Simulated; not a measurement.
The parent structure is PbTe in the rock salt structure (space group Fm-3m, No. 225; a = 6.442 Å).

Calculations: PBEsol, PAW, 420 eV (no spin-orbit coupling).

One change was made to it. Results:

The width of the top valence band rises by 1.08 eV to 3.94 eV; the volume per atom decreases by 4.84 Å³ to 28.58 Å³; the electron mass (principal values) changes from 0.098, 0.098, 0.26 mₑ to 0.093, 0.093, 0.12 mₑ; the valley order (the lowest conduction-band minima on the path, energy above the VBM, named in the base's zone) becomes L along ⟨111⟩ 0.22 eV; a point along ⟨110⟩, 0.52 Å⁻¹ from Γ 0.97 eV; a point along ⟨100⟩, 0.30 Å⁻¹ from Γ 1.50 eV (base: L along ⟨111⟩ 0.65 eV; a point along ⟨110⟩, 0.56 Å⁻¹ from Γ 1.25 eV; a point along ⟨100⟩, 0.33 Å⁻¹ from Γ 1.70 eV).

**Question.** What was done to the base?
A. P = 10 GPa
B. P = −1 GPa
C. P = 7.5 GPa

**Answer.** A, P = 10 GPa. For comparison, the valley order in the other runs: P = −1 GPa gives L along ⟨111⟩ 0.70 eV; a point along ⟨110⟩, 0.56 Å⁻¹ from Γ 1.28 eV; a point along ⟨100⟩, 0.33 Å⁻¹ from Γ 1.73 eV; P = 7.5 GPa gives L along ⟨111⟩ 0.32 eV; a point along ⟨110⟩, 0.52 Å⁻¹ from Γ 1.03 eV; a point along ⟨100⟩, 0.30 Å⁻¹ from Γ 1.57 eV.

Spin-orbit coupling is missing from the scalar runs, and it is large for Pb and Te. Valley positions away from L are the nearest points of a coarsely sampled path, whose points differ between runs, so their small shifts carry no meaning. Masses are band curvatures over ±0.01 Å⁻¹ around the edge. Relaxations keep the symmetry of their start, so a distortion to a lower symmetry or another phase is not found: real PbTe has left the rock salt structure by 7.5 GPa.
